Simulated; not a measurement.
Consider the following.

```xyz
1
Lattice="2.7321 0.0000 0.0000 1.3661 2.3661 0.0000 1.3661 -0.7887 2.2026" Properties=species:S:1:pos:R:3 pbc="T T T"
Rh     0.0000     0.0000     0.0000
```

No spin polarisation.

All numbers come from PBE, no spin-orbit coupling. Settings: 29×29×29 k-points, 0.1 eV Fermi–Dirac smearing.

**Question.** Estimate the mean in-plane stress (compression positive).

**Answer.** -4.4 GPa.

**Question.** What band gap does the calculation give?

**Answer.** Zero.

The cells carry an imposed strain or load. Stability against distortions was not tested. The final runs are not spin-polarised. The cell was made from Rh in the fcc (Cu type) structure (space group Fm-3m, No. 225) by this change: biaxial strain +0.83 %, plane normal [111], relaxed out of plane.
